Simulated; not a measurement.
Periodic model of Si(100)-2x1:H with two OH, 5 layers (cell 7.7 x 15.3 Å; k mesh 2x1x1). Geometries come from PBE-D3(BJ) (plane waves to 420 eV, PAW). The slab states were run without spin polarisation. No Hubbard U. Static barriers from climbing-image NEB or a saddle search; ends from one prepared geometry each; cell and mesh not converged. The saddle order is not shown.

Step: DMZ, bound to one O-H group, takes the H of a neighbouring group, which it binds too.

The k mesh is made denser (doubled along each surface axis, or two more points from three on) for single points on the same geometries. What does that buy, and at what cost?

The barrier goes from 0.62 eV to 0.61 eV and the reaction energy from -0.85 eV to -0.86 eV, for roughly 3 times the cost of a single point.

Here DMZ is dimethylzinc.
